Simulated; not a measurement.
Defect: interstitial F in orthorhombic CsPbCl3, charge state -1. All values below come from PBE, PAW (plane waves to 420 eV).

Settings: 80 host sites, the relaxed PBE lattice, the Γ point alone, smearing 0.01 eV, spin-restricted, no image-charge correction. Energies are static. Spin-orbit coupling is left out. The charge state is imposed; whether it is stable for some Fermi level was not computed. Sites that were not tried may lie lower.

Barriers: single points on a 2×2×2 k-point mesh shifted by half a step at the bands' geometries (they differ from the bands' own by up to 0.14 eV, and are uncertain by about as much).

The step: several atoms move together, F the farthest; the atom moves 3.61 Å along (0.00, 0.32, 0.00) of the unit cell; the moving atom starts with neighbours Pb at 2.34, Pb at 2.55 Å and ends with Pb at 2.34, Pb at 2.56 Å.

Question: What migration barrier of this step does PBE, PAW give?

Answer: 0.18 eV forward and 0.16 eV backward. At the saddle the moving atom has neighbours Cl at 3.07; Cs at 3.03; Pb at 2.39, Pb at 2.52 Å. The saddle point's order was not checked.
